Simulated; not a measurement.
## Response to strain in TiC

Consider TiC in the rock salt structure (space group Fm-3m, No. 225; relaxed with 0.1 eV smearing).

```
CELL_PARAMETERS angstrom
      0.00000     2.16392     2.16392
      2.16392     0.00000     2.16392
      2.16392     2.16392     0.00000
ATOMIC_POSITIONS crystal
  Ti 0.00000 0.00000 0.00000
  C  0.50000 0.50000 0.50000
```

Cartesian axes are those of the cell as printed.

Strains are applied to the cell and any free atomic positions relax.

Method: Kohn–Sham DFT with the r2SCAN functional, run with PAW and 500 eV plane waves, no SOC.

Candidates:
(a) tensor shear ε_xy = +1.71 %
(b) tensor shear ε_xy = +0.57 %
(c) tensor shear ε_xy = +0.86 %

Notes on the quantities. energy relative to the base: free energy F.

**Question.** Order them by energy relative to the base, highest first.

**Answer.** (a) tensor shear ε_xy = +1.71 % (+7.0 meV/atom), (c) tensor shear ε_xy = +0.86 % (+1.8 meV/atom), (b) tensor shear ε_xy = +0.57 % (+0.8 meV/atom)

Whether these cells are dynamically stable was not tested. The final runs are not spin-polarised.
